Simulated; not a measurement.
## Evanescent states of layered BN (P6_3/mmc, 4 atoms a cell, 9.1 Å³ an atom; hypothetical stacking with B over B, not the B over N of ordinary h-BN) along the normal of (110)

Method: r2SCAN (plane waves, PAW).

No gap correction and no spin-orbit coupling.

Energies count from the valence-band top; κ is the least over a 8×6 mesh across the current.

| E (eV) | κ (1/Å) | where |
|---|---|---|
| 0.10 | 0.115 | Γ |
| 0.30 | 0.188 | Γ |
| 0.50 | 0.232 | Γ |
| 0.70 | 0.263 | Γ |
| 0.90 | 0.286 | Γ |
| 1.10 | 0.303 | Γ |
| 1.30 | 0.316 | Γ |
| 1.50 | 0.324 | Γ |
| 1.70 | 0.330 | Γ |
| 1.90 | 0.333 | Γ |
| 2.10 | 0.334 | Γ |
| 2.30 | 0.332 | Γ |
| 2.50 | 0.327 | Γ |
| 2.70 | 0.320 | Γ |
| 2.90 | 0.309 | Γ |
| 3.10 | 0.296 | Γ |
| 3.30 | 0.278 | Γ |
| 3.50 | 0.256 | Γ |
| 3.70 | 0.226 | Γ |
| 3.90 | 0.183 | Γ |
| 4.10 | 0.111 | Γ |

### Question
How thick must the barrier be to attenuate the transmission by 10^6 when the electrodes' Fermi level lies at 1.70 eV, and what attenuation does that film give at 0.70 eV?

### Answer
d = 6 ln 10 / (2 × 0.330) = 20.9 Å. At 0.70 eV it gives 6 × 0.263/0.330 = 4.8 decades.
